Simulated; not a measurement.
# Pressure series in Ti2N

The parent structure is Ti2N in the anti-rutile structure (space group P4_2/mnm, No. 136; a = 4.902 Å, c = 3.003 Å).

Cell and atoms are relaxed at each pressure.

Level of theory: PBEsol (PAW, spin-orbit coupling left out).

| pressure (GPa) | volume per atom (Å³/atom) |
|---|---|
| -2 | 12.142 |
| -1 | 12.085 |
| 0 | 12.029 |
| 0.7 | 11.992 |
| 1.5 | 11.949 |
| 3 | 11.871 |
| 5 | ? |
| 7.5 | 11.651 |
| 10 | 11.538 |

**Question.** Fit the third-order Birch–Murnaghan form P(V) = (3B₀/2)[(V₀/V)^(7/3) − (V₀/V)^(5/3)]·[1 + (3/4)(B₀′ − 4)((V₀/V)^(2/3) − 1)] (squares taken in P) to the rows shown and predict the withheld row.

**Answer.** Least squares on the printed values gives V₀ = 12.030 Å³/atom, B₀ = 220 GPa, B₀′ = 4.2; this predicts 11.771 Å³/atom, and the run gives 11.770 Å³/atom, in agreement.

Load acts through the strain it causes; cell and atoms are relaxed under it. Whether these cells are dynamically stable was not tested. No other phases were tried under pressure. The final runs are not spin-polarised.
